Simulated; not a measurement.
Surface energy of the (321) surface of fcc Cu in its 1x1 cell, outermost plane spacing 0.49 Å in the ideal cut, worked from total energies, which count from the potentials' own zero.

All values below come from RPBE, at the PBE geometry (plane waves to 420 eV, PAW).

Slab: 22 atoms, 10.2 Å thick at the start (thin: gaps and levels are the slab's own); k 9x7x1, smearing 0.1 eV, dipole-corrected; single point; on the structure that PBE left under its start's symmetry; no spin, no spin-orbit, no U.

```csv
quantity,value
"slab, Cu22",-145863.7770 eV
"bulk cell, Cu, on the slab's in-plane mesh",-6630.3602 eV
area of one face,24.652 Å²
```

Task: What surface energy follows, as the mean over the slab's two faces?

Result: the slab holds N = 22 bulk cells, so E(slab) − N·E(bulk) = 4.148 eV. Divided by 2A = 49.30 Å² this is 84.1 meV/Å², and with 1 eV/Å² = 16.02 J/m², γ = 1.35 J/m².
